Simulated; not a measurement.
**Several settings converged on LaSF (P4/nmm, 6 atoms in the cell)**

```yaml
crystal:
  lattice:
    - [4.02843, 0.00000, 0.00000]
    - [0.00000, 4.02843, 0.00000]
    - [0.00000, 0.00000, 6.92797]
  atoms:
    - { symbol: La, position: [0.00000, 0.50000, 0.76997] }
    - { symbol: La, position: [0.50000, 0.00000, 0.23003] }
    - { symbol: S, position: [0.50000, 0.00000, 0.65128] }
    - { symbol: S, position: [0.00000, 0.50000, 0.34872] }
    - { symbol: F, position: [0.50000, 0.50000, 0.00000] }
    - { symbol: F, position: [0.00000, 0.00000, 0.00000] }
```

Base method: LDA (PW92), default PAW files made with PBE (plane waves).

Base settings: basis.ecutwfc = 420 eV; kpoints.mp_grid.grid = 6 6 4; hamiltonian.xc = lda; hamiltonian.pseudopotentials = {kind: paw} (the program's default PAW files); scf.occupations.method = fixed.

The count of work is k-points × plane waves × bands × iterations; it is no time. Core times come from one kind of shared machine, to one figure; runs under 30 s give none.

**The force threshold of a relaxation**

On LaSF (P4mm, 6 atoms in the cell): one atom moved by 0.15 angstrom.

In this ladder: relax = atoms.

The mesh stays at the base's, so the ladder's end is converged at best in this setting alone.

Only quantities that move along the ladder and can be compared are tabulated.

```tsv
relax.f_tol	free energy less the last step's (meV/atom)	largest force left (eV/Å)	relaxation steps	core time / last (rough)
0.2 eV/Å	1.19	0.1984	3	0.5
0.05 eV/Å	0.00	0.0073	4	0.6
0.02 eV/Å	0.00	0.0070	5	0.6
0.005 eV/Å	0.00	0.0009	6	0.6
0.001 eV/Å	0.00	0.0001	7	1
```

Coarsest relax.f_tol that holds the largest force left within 0.005 eV/Å of the last step, with all finer ones: 0.005 eV/Å; the step before is off by 0.0069 eV/Å.

Coarsest relax.f_tol that holds the free energy within 0.1 meV/atom of the last step, with all finer ones: 0.05 eV/Å; the step before is off by 1.2 meV/atom.

**The size of the supercell around a displaced atom**

On LaSF (P4/nmm, 6 atoms in the cell), and larger cells.

In this ladder: scf.occupations.method = fermi_dirac; scf.occupations.width = 0.05 eV.

Steps: 1 x 1 x 1 supercell, one S atom moved by 0.02 angstrom along z; 2 x 2 x 1 supercell, one S atom moved by 0.02 angstrom along z; and so on, with the mesh thinned in proportion.

Only quantities that move along the ladder and can be compared are tabulated.

```tsv
atoms	largest change of a force by the displacement (eV/Å)	count of work / last
6	0.1259	0.060
24	0.1197	0.33
48	0.1231	1.0
```

Smallest size that holds the largest change of a force by the displacement within 0.002 eV/Å: not settled: the last two steps still differ by 0.0034 eV/Å, over half the tolerance, so the ladder does not show it.

On the base run: the starting cell comes from a database of computed structures (which also holds hypothetical and non-ambient phases and stackings), without a prior relaxation at this level. Its lattice was rescaled by up to half a per cent. In the base run, with a pressure of about -4 GPa the cell is away from its equilibrium volume at this level.

Left out of this page: 1 run of the series outside the window shown, repeating another row's setting, or not comparable.

Keys are those of the program.
